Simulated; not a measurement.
BeS (F-43m), PBEsol with spin-orbit coupling, rigid bands: band gap 2.88 eV, N_c = 1.99e19 cm⁻³ and N_v = 4.27e19 cm⁻³ at 300 K, conductivity masses of 0.368 mₑ (electrons) and 0.764 mₑ (holes). Take k_BT = 0.02585 eV.

Q: What thermal injection velocity √(2k_BT/πm) limits a ballistic channel?

A: 8.87e6 cm/s for electrons and 6.16e6 cm/s for holes, a ratio of √(m_h/m_e) = 1.44, for dilute carriers.

Q: Find the intrinsic carrier density and the intrinsic Fermi level.

A: n_i = √(N_c N_v) exp(−E_g/2k_BT) = 2.92e19 × exp(−55.70) = 1.9e-5 cm⁻³. The level lies (k_BT/2) ln(N_v/N_c) = 10 meV from mid-gap (positive towards the conduction band). Each 0.1 eV added to the gap lowers n_i by a factor of 6.9.

Q: A film of it is 8 nm thick. Estimate the confinement energies in an infinite well.

A: ħ²π²/(2m t²) = 0.376 eV·nm²/(m/mₑ × t²) gives 16.0 meV for electrons and 7.69 meV for holes, so the gap would widen to about 2.90 eV. Finite barriers and nonparabolic bands lower this, and with several valleys or bands the heaviest mass along the normal sets the lowest level, not this average.

Rigid, parabolic bands with the computed gap; masses take one relaxation time for all states.
